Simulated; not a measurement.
**CuCl under a change: biaxial strain +0.29 %, plane normal [110], relaxed out of plane**

The parent structure is CuCl in the zinc blende structure (space group F-43m, No. 216; a = 5.424 Å). Axes: x, y, z lie along the cube axes.

The change: tensile biaxial strain of 0.29 % in the plane normal to [110], as in epitaxy on a mismatched substrate; the out-of-plane cell vector and the atoms relax.

Level of theory: PBE (PAW; 420 eV plane waves; scalar-relativistic without spin-orbit coupling). Settings: 11×11×11 k-points, 0.05 eV Fermi–Dirac smearing.

- Volume per atom = 19.99 Å³ (base 19.95 Å³)
- Space group = Imm2 (No. 44) (base F-43m (No. 216))
- Energy relative to the base (free energy F) = +0.1 meV/atom
- Band gap = 0.52 eV (base 0.53 eV)
- Gap character = direct at Γ (base direct at Γ)
- Valence-band top at Γ (three highest levels, from the VBM) = 0.00, -0.01, -0.01 eV (base 0.00, 0.00, 0.00 eV)
- Out-of-plane strain = -0.34 %
- Mean in-plane stress (compression positive) = -0.2 GPa

Final structure (turned so that z lies along the plane normal):

```
CELL_PARAMETERS angstrom
      0.00000     0.00000    -3.82215
     -1.92325     2.71988    -1.91108
      1.92325     2.71988    -1.91108
ATOMIC_POSITIONS crystal
  Cl 0.75109 0.74891 0.74891
  Cu 0.99891 0.00109 0.00109
```

A biaxial case was relaxed in a doubled cell and then solved in the primitive one. Stability against distortions was not tested. No Hubbard U is applied. All final runs are without spin polarisation. k-point labels follow each cell's own Brillouin zone.
